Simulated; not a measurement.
LaAlO3 under load (space group Pm-3m), the program with PBEsol with spin-orbit coupling, rigid bands. Condition of this run: hydrostatic pressure 10 GPa (the target of the relaxation). Band gap 3.50 eV, N_c = 1.92e19 cm⁻³ and N_v = 3.80e20 cm⁻³ at 300 K, conductivity masses of 0.538 mₑ (electrons) and 1.60 mₑ (holes). Take k_BT = 0.02585 eV.

**Question.** A film of it is 2 nm thick. Estimate the confinement energies in an infinite well.

**Answer.** ħ²π²/(2m t²) = 0.376 eV·nm²/(m/mₑ × t²) gives 175 meV for electrons and 58.8 meV for holes, so the gap would widen to about 3.73 eV. Finite barriers and nonparabolic bands lower this, and with several valleys or bands the heaviest mass along the normal sets the lowest level, not this average.

**Question.** What thermal injection velocity √(2k_BT/πm) limits a ballistic channel?

**Answer.** 7.34e6 cm/s for electrons and 4.25e6 cm/s for holes, a ratio of √(m_h/m_e) = 1.72, for dilute carriers.

**Question.** Find the intrinsic carrier density and the intrinsic Fermi level.

**Answer.** n_i = √(N_c N_v) exp(−E_g/2k_BT) = 8.54e19 × exp(−67.69) = 3.4e-10 cm⁻³. The level lies (k_BT/2) ln(N_v/N_c) = 39 meV from mid-gap (positive towards the conduction band). Each 0.1 eV added to the gap lowers n_i by a factor of 6.9.

Rigid bands with the computed gap; masses take one relaxation time for all states.

LaAlO3 under load (space group Pm-3m): a high-temperature phase held by its symmetry.
